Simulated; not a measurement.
A computed series for CdSe: thickness series

Base system: CdSe in the wurtzite structure (space group P6_3mc, No. 186; a = 4.302 Å, c = 7.021 Å). Axes: x lies along a and z along c of the hexagonal cell.

Free-standing slabs (4 atom(s) a layer) normal to the y axis with 15 Å of vacuum; in-plane cell held at bulk.

The values are results of PBEsol (PAW, scalar-relativistic without spin-orbit coupling), not measurements.

Notes on the quantities. excess energy per area of both faces: slab less bulk energy over the cell's area: twice a surface energy.

```csv
change,excess energy per area of both faces,change of the spacing d12 from its bulk value of 1.242 Å,shortest interatomic distance,band gap
base,–,–,263.3 pm,0.54 eV
1 layer,–,–,256.2 pm,1.73 eV
2 layers,0.59 J/m²,-20.4 %,252.5 pm,1.32 eV
3 layers,0.61 J/m²,-20.5 %,251.9 pm,1.14 eV
4 layers,0.61 J/m²,-20.4 %,251.8 pm,1.01 eV
```

Slab and bulk use different k-meshes, which limits the precision of the excess energy. No phonon test of stability was made.
